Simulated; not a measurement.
Cubic perovskite RbZnF₃, treated with r²SCAN0 (plane waves, PAW).

Settings: plane-wave cutoff 520 eV, 6×6×6 k mesh, Fermi–Dirac smearing 0.01 eV, scalar-relativistic PAW data made under PBE.

Cell (measured lattice):

Space group Pm-3m (No. 221); a = 4.122 Å, b = 4.122 Å, c = 4.122 Å, α = 90.00°, β = 90.00°, γ = 90.00°

```tsv
atom	site	symmetry	x	y	z
Rb	1a	m-3m	0.0000	0.0000	0.0000
Zn	1b	m-3m	0.5000	0.5000	0.5000
F	3c	4/mm.m	0.0000	0.5000	0.5000
```

Question: Estimate the band gap and smallest direct gap on the k points sampled that the calculation returns.

Answer: 
- band gap: 7.62 eV (on the SCF k mesh)
- smallest direct gap on the k points sampled: 8.95 eV

Note: cell and atoms aren't relaxed at this level (pressure -2.2 GPa).

Spin–orbit coupling is not included.

Computed values are for the static lattice.
